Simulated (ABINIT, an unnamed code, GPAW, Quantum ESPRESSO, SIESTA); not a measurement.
VN (Fm-3m, 2 atoms in the cell) computed with different codes at matched settings

Self-consistent single point, at a second geometry (lattice scaled by 0.98). First geometry:

```yaml
crystal:
  lattice:
    - [0.00000, 2.07000, 2.07000]
    - [2.07000, 0.00000, 2.07000]
    - [2.07000, 2.07000, 0.00000]
  atoms:
    - { symbol: V, position: [0.00000, 0.00000, 0.00000] }
    - { symbol: N, position: [0.50000, 0.50000, 0.50000] }
```

Shared settings, as the unnamed code writes them: kpoints.mp_grid.grid = 18 18 18; scf.occupations.method = gaussian; scf.occupations.width = 0.0073 Ry. Potentials and cutoffs stand in the table.

```tsv
code	model	ΔF from the first geometry (meV/atom)	pressure (GPa)	cutoff
unnamed code	PBE, default PAW files	14.2	14.39	default
ABINIT	PBE, norm-conserving pseudopotentials (PseudoDojo nc-sr-05 PBE standard)	14.2	15.00	42 Ha
SIESTA	GGA PBE, numerical atomic orbitals TZP, PseudoDojo PBE standard norm-conserving potentials (rewritten from UPF to PSML)	16.2	15.78	grid 350 Ry
Quantum ESPRESSO	PBE, GBRV 1.5 ultrasoft (PBE) pseudopotentials	14.1	14.81	50 Ry
GPAW	PBE, GPAW PAW datasets PBE (gpaw-data 1.0.1)	26.0	–	900 eV
```

For the unnamed code (by 0.6 GPa) the energy change implies a higher mean pressure, against the two pressures, than for the other programs: a sign of finite-basis (Pulay) stress.

A dash marks a value that a program does not give, or that is left out as unsure.

On the unnamed code's run: spin polarisation is off, so a magnetic state, if there is one, cannot be reached.

The spread over the programs that give each value: ΔF from the first geometry within 11.9 meV/atom; pressure within 1.39 GPa.

SIESTA uses small atom-centred bases, whose incompleteness enters pressures, forces and empty levels differently from a plane-wave cutoff. The unnamed code's pressure is given at a fixed set of plane waves, as the other plane-wave codes print theirs; with its correction for the finite basis it is 15.03 GPa (the shift of 0.63 GPa shows how far the cutoff is from converged). The pressure of GPAW is left out: its cutoff lies under the one at which its stress was checked.

The starting cell has typed, rounded lattice constants, without a prior relaxation at this level. For this run, on top of that: lattice scaled by 0.98.

Left out of this page: Elk and FLEUR (not drawn, or without a comparable value).

Keys are those of the unnamed code.
